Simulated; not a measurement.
A set of related cells and their density of states at the Fermi level.

Cell A: Ga3Ge13 (Imm2), 16 atoms in the cell; a hypothetical ordered arrangement of Ga on the sites of diamond-type Ge, relaxed, k-point mesh 6×6×6 on the run's own vectors.
```yaml
crystal:
  lattice:
    - [-4.09763, -4.01842, 5.84797]
    - [-4.09763, 4.01842, 5.84797]
    - [-8.19527, 0.00000, 0.00000]
  atoms:
    - { symbol: Ge, position: [0.50199, 0.99982, 0.99948] }
    - { symbol: Ga, position: [0.62133, 0.12411, 0.62728] }
    - { symbol: Ge, position: [0.00139, 0.00139, 0.49861] }
    - { symbol: Ge, position: [0.12442, 0.12442, 0.12763] }
    - { symbol: Ge, position: [0.50475, 0.50475, 0.49525] }
    - { symbol: Ge, position: [0.62454, 0.62454, 0.12588] }
    - { symbol: Ge, position: [0.99982, 0.50199, 0.99948] }
    - { symbol: Ga, position: [0.12411, 0.62133, 0.62728] }
    - { symbol: Ge, position: [0.50199, 0.99982, 0.49871] }
    - { symbol: Ge, position: [0.62000, 0.12491, 0.12754] }
    - { symbol: Ge, position: [0.99936, 0.99936, 0.00064] }
    - { symbol: Ge, position: [0.12442, 0.12442, 0.62354] }
    - { symbol: Ga, position: [0.50260, 0.50260, 0.99740] }
    - { symbol: Ge, position: [0.62454, 0.62454, 0.62503] }
    - { symbol: Ge, position: [0.99982, 0.50199, 0.49871] }
    - { symbol: Ge, position: [0.12491, 0.62000, 0.12754] }
```

Cell B: a cell of 64 sites of Ge (diamond, Fd-3m) with composition Ga11Ge53, many atoms off or exchanged on the sites; spin state with PBE: run without spin, k-point mesh 3×3×3.
```yaml
crystal:
  lattice:
    - [11.52260, 0.00000, 0.00000]
    - [0.00000, 11.52260, 0.00000]
    - [0.00000, 0.00000, 11.52260]
  atoms:
    - { symbol: Ge, position: [0.00006, 0.00133, 0.25002] }
    - { symbol: Ga, position: [0.12538, 0.37568, 0.12364] }
    - { symbol: Ge, position: [0.00003, 0.24997, 0.00003] }
    - { symbol: Ge, position: [0.12537, 0.12463, 0.37689] }
    - { symbol: Ge, position: [0.25077, 0.99923, 0.00396] }
    - { symbol: Ge, position: [0.37551, 0.37447, 0.37291] }
    - { symbol: Ge, position: [0.24867, 0.24994, 0.25002] }
    - { symbol: Ge, position: [0.37543, 0.12585, 0.12674] }
    - { symbol: Ge, position: [0.00080, 0.00096, 0.75019] }
    - { symbol: Ga, position: [0.12520, 0.37507, 0.62422] }
    - { symbol: Ge, position: [0.00051, 0.24949, 0.49975] }
    - { symbol: Ge, position: [0.12578, 0.12422, 0.87807] }
    - { symbol: Ge, position: [0.24993, 0.00007, 0.50406] }
    - { symbol: Ge, position: [0.37599, 0.37467, 0.87269] }
    - { symbol: Ge, position: [0.24904, 0.24920, 0.75019] }
    - { symbol: Ge, position: [0.37685, 0.12564, 0.62714] }
    - { symbol: Ge, position: [0.99993, 0.49902, 0.25053] }
    - { symbol: Ge, position: [0.12415, 0.87457, 0.12674] }
    - { symbol: Ga, position: [0.00007, 0.75047, 0.00019] }
    - { symbol: Ge, position: [0.12415, 0.62553, 0.37408] }
    - { symbol: Ge, position: [0.24960, 0.49984, 0.99625] }
    - { symbol: Ge, position: [0.37503, 0.87497, 0.37745] }
    - { symbol: Ge, position: [0.25106, 0.74972, 0.24973] }
    - { symbol: Ge, position: [0.37532, 0.62434, 0.12209] }
    - { symbol: Ge, position: [0.99944, 0.49870, 0.75026] }
    - { symbol: Ge, position: [0.12436, 0.87315, 0.62714] }
    - { symbol: Ga, position: [0.99925, 0.74979, 0.50022] }
    - { symbol: Ge, position: [0.12394, 0.62537, 0.87289] }
    - { symbol: Ge, position: [0.24896, 0.49869, 0.49638] }
    - { symbol: Ga, position: [0.37467, 0.87533, 0.87614] }
    - { symbol: Ge, position: [0.25124, 0.74929, 0.75014] }
    - { symbol: Ge, position: [0.37339, 0.62425, 0.62189] }
    - { symbol: Ge, position: [0.50028, 0.99894, 0.24973] }
    - { symbol: Ge, position: [0.62442, 0.37448, 0.12688] }
    - { symbol: Ga, position: [0.49953, 0.24993, 0.00019] }
    - { symbol: Ge, position: [0.62447, 0.12585, 0.37408] }
    - { symbol: Ge, position: [0.75016, 0.00040, 0.99625] }
    - { symbol: Ge, position: [0.87459, 0.37541, 0.37817] }
    - { symbol: Ge, position: [0.75098, 0.25007, 0.25053] }
    - { symbol: Ga, position: [0.87432, 0.12462, 0.12364] }
    - { symbol: Ge, position: [0.50071, 0.99876, 0.75014] }
    - { symbol: Ge, position: [0.62477, 0.37503, 0.62715] }
    - { symbol: Ga, position: [0.50021, 0.25075, 0.50022] }
    - { symbol: Ge, position: [0.62463, 0.12606, 0.87289] }
    - { symbol: Ge, position: [0.75131, 0.00104, 0.49638] }
    - { symbol: Ge, position: [0.87415, 0.37585, 0.87807] }
    - { symbol: Ge, position: [0.75130, 0.25056, 0.75026] }
    - { symbol: Ga, position: [0.87493, 0.12480, 0.62422] }
    - { symbol: Ge, position: [0.50003, 0.50101, 0.24973] }
    - { symbol: Ge, position: [0.62566, 0.87468, 0.12209] }
    - { symbol: Ge, position: [0.50018, 0.74982, 0.99939] }
    - { symbol: Ga, position: [0.62571, 0.62429, 0.37597] }
    - { symbol: Ge, position: [0.74909, 0.50091, 0.00392] }
    - { symbol: Ge, position: [0.87553, 0.87449, 0.37291] }
    - { symbol: Ge, position: [0.74899, 0.74997, 0.24973] }
    - { symbol: Ge, position: [0.87552, 0.62558, 0.12688] }
    - { symbol: Ge, position: [0.49929, 0.50196, 0.74884] }
    - { symbol: Ge, position: [0.62575, 0.87661, 0.62189] }
    - { symbol: Ge, position: [0.50055, 0.74945, 0.49976] }
    - { symbol: Ga, position: [0.62547, 0.62453, 0.87567] }
    - { symbol: Ge, position: [0.74926, 0.50074, 0.50311] }
    - { symbol: Ge, position: [0.87533, 0.87401, 0.87269] }
    - { symbol: Ge, position: [0.74804, 0.75071, 0.74884] }
    - { symbol: Ge, position: [0.87497, 0.62523, 0.62715] }
```

Cell C: a cell of 64 sites of Ge (diamond, Fd-3m) with composition Ga11Ge53, many atoms off or exchanged on the sites; spin state with PBE: run without spin, k-point mesh 3×3×3.
```
CELL_PARAMETERS angstrom
     11.52260     0.00000     0.00000
      0.00000    11.52260     0.00000
      0.00000     0.00000    11.52260
ATOMIC_POSITIONS crystal
  Ge 0.00024 0.99821 0.24614
  Ga 0.12054 0.37986 0.12124
  Ge 0.00079 0.24805 0.00042
  Ga 0.11901 0.11903 0.37837
  Ge 0.24898 0.00221 0.00063
  Ga 0.36866 0.37157 0.37411
  Ga 0.24356 0.24368 0.24373
  Ga 0.38053 0.12173 0.12240
  Ge 0.00090 0.00129 0.74826
  Ga 0.11913 0.37122 0.62687
  Ge 0.99855 0.25142 0.49696
  Ge 0.12589 0.12645 0.87256
  Ge 0.25188 0.99899 0.49726
  Ge 0.37636 0.37726 0.87537
  Ge 0.25189 0.25401 0.74976
  Ga 0.36911 0.12303 0.62673
  Ge 0.99688 0.49744 0.25128
  Ge 0.12573 0.87325 0.12363
  Ge 0.99961 0.74867 0.00065
  Ga 0.12052 0.62547 0.37017
  Ge 0.25146 0.50127 0.00099
  Ge 0.37630 0.87280 0.37488
  Ge 0.25120 0.74803 0.24968
  Ge 0.37615 0.62547 0.12464
  Ge 0.00178 0.50323 0.74985
  Ge 0.12632 0.87595 0.62372
  Ge 0.00186 0.74793 0.50170
  Ge 0.12639 0.62620 0.87540
  Ga 0.24786 0.50462 0.50442
  Ge 0.37680 0.87891 0.87489
  Ge 0.25210 0.75171 0.75030
  Ge 0.37694 0.62568 0.62610
  Ge 0.50089 0.99881 0.25115
  Ge 0.62427 0.37406 0.12575
  Ge 0.50067 0.25111 0.99955
  Ge 0.62468 0.12360 0.37538
  Ge 0.74900 0.99888 0.99956
  Ge 0.87089 0.37413 0.37471
  Ge 0.74886 0.24724 0.24800
  Ge 0.87485 0.12275 0.12293
  Ge 0.50206 0.00386 0.74803
  Ge 0.62416 0.37650 0.62552
  Ga 0.50224 0.24878 0.50195
  Ge 0.62623 0.12593 0.87485
  Ge 0.75086 0.99966 0.49917
  Ge 0.87781 0.37596 0.87500
  Ge 0.75072 0.25171 0.74931
  Ge 0.87561 0.12610 0.62316
  Ga 0.50075 0.50082 0.24938
  Ge 0.62572 0.87416 0.12600
  Ge 0.50008 0.75101 0.00089
  Ge 0.62359 0.62339 0.37742
  Ge 0.74955 0.49875 0.00120
  Ge 0.87768 0.87388 0.37505
  Ge 0.74928 0.74783 0.25191
  Ge 0.87478 0.62353 0.12580
  Ge 0.50249 0.50246 0.75173
  Ge 0.62687 0.87664 0.62687
  Ge 0.50237 0.75100 0.50232
  Ge 0.62642 0.62672 0.87744
  Ge 0.75045 0.50177 0.50242
  Ge 0.87679 0.87596 0.87503
  Ge 0.75022 0.75108 0.75184
  Ge 0.87524 0.62724 0.62755
```

All numbers come from an electronic-structure code, plane waves with PAW, the program's default PAW set, cutoff 420 eV, 500 eV for r2SCAN. The structures are at rest with PBE: A with its lattice relaxed too, B and C with the lattice held at that of pure Ge; other levels are single points on them. Neutral cells; Fermi-Dirac smearing of at most 0.10 eV in the solids, energies taken to zero width. The lattices are those relaxed with PBE, so at other levels the solids can be strained, which adds to the spread. Larger cells are relaxed from a start prepared with the learned potential CHGNet, on a coarser mesh till forces fall under 0.03 eV/Å, which some starts already meet. Cells are local rest points, mostly with their start's symmetry. Values are for these cell sizes. The runs are scalar-relativistic, without spin-orbit coupling. A dispersion term ran beside these levels; it doesn't touch the electrons. Both spins, broadened by a Gaussian of 0.2 eV on the run's mesh.

Q: Give the density of states at the Fermi level (states/eV per atom) at the level PBE, cell by cell.

A: 
```
system   PBE
------  ----
A       0.35
B       0.36
C       0.28
```

With PBE the value is lowest for C. A and B are level within what the different k-point meshes can resolve.

Q: Does the picture change with the functional?

A: 
```json
[
 {"system": "A", "r2SCAN": "0.34"},
 {"system": "B", "r2SCAN": "0.34"},
 {"system": "C", "r2SCAN": "0.26"}
]
```

With r2SCAN the value is lowest for C and highest for A and B.
